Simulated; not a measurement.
Results of PBE (PAW) for hexagonal WC.

Total energies, extrapolated to zero smearing (they compare only within this program, potentials and cutoff):

```csv
system,energy (eV/atom)
"hexagonal WC, relaxed",-5318.0316
bcc W,-10384.8258
graphite,-250.9466
```

Work out the enthalpy of formation per atom.

ΔH_f ≈ ΔE = -5318.0316 − [1 × (-10384.8258) + 1 × (-250.9466)]/2 = -0.145 eV/atom (0 K, no vibrations). The reference value is -0.210 ± 0.009 eV/atom (measured, 298 K, copied from a table, unchecked, not corrected to a static lattice; as tabulated in Wang et al. (2021), doi:10.1038/s41598-021-94550-5), a difference of +0.065 eV/atom.

Spin–orbit coupling, which matters for such heavy atoms, is left out.

The PAW data were made under PBE.
